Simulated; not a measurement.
# CdTe: alloy series

Consider CdTe in the zinc blende structure (space group F-43m, No. 216; a = 6.558 Å).

The other end (x = 1) is HgTe in the zinc blende structure (space group F-43m, No. 216): 35.49 Å³/atom, gap zero.

Hg replaces a fraction x of Cd; each row is one arrangement (x, atoms in the cell, starting space group or random), fully relaxed.

Computed with r2SCAN, PAW, 500 eV (spin-orbit coupling left out).

```csv
case,band gap,shortest interatomic distance,density
base,1.17 eV,2.840 Å,5.65 g/cm³
"x(Hg) = 0.25, 8 atoms, P-43m",0.69 eV,2.839 Å,6.16 g/cm³
"x(Hg) = 0.5, 8 atoms, Cm",0.29 eV,2.838 Å,6.67 g/cm³
"x(Hg) = 0.667, 6 atoms, Imm2",zero,2.837 Å,7.01 g/cm³
```

Each cell is one ordered arrangement of few atoms, which overstates ordering effects compared with a random alloy. Spin-orbit coupling, missing from the scalar runs, can matter with Hg and Te. Stability against distortions was not tested. All final runs are without spin polarisation. Gaps under 0.05 eV, about the width of the smearing, are given as zero. A zero or small gap of HgTe, CdHgTe2 and CdHg2Te3 can be the functional's error rather than a property of the material.
